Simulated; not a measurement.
Data:

End structure of Cl on the unreconstructed (0001) surface of Ti2AlC (top plane Al), one in a 1x1 cell, started at the site 'bridge Al-Al (span 3.1 Å)':

```
CELL_PARAMETERS angstrom
      3.06600     0.00000     0.00000
     -1.53300     2.65523     0.00000
      0.00000     0.00000    33.00000
ATOMIC_POSITIONS crystal
  Al 0.33333 0.66667 0.29310
  Ti 0.66667 0.33333 0.36087
  C  0.00000 0.00000 0.39608
  Ti 0.33333 0.66667 0.43058
  Al 0.66696 0.33348 0.50004
  Ti 0.33397 0.66699 0.56943
  C  0.00073 0.00037 0.60423
  Ti 0.66749 0.33375 0.63846
  Al 0.33503 0.66751 0.70625
  Cl 0.00275 0.00137 0.75786
```

Slab: 10 atoms, 13.7 Å thick at the start under the adsorbate; k 10x10x1, smearing 0.1 eV, dipole-corrected; 4 atoms held, the rest relaxed; symmetry of the start imposed; no spin, no spin-orbit, no U, no dispersion correction.

A negative energy means that adsorption releases energy.

Question: By how much does the adsorbate shift the top vacuum level relative to the bottom one, compared with the same slab when clean (PBE)?

Answer: 0.44 eV

Question: What change of the work function does PBE give?

Answer: 0.46 eV

Question: What is the computed work function of the top face (PBE)?

Answer: 4.64 eV
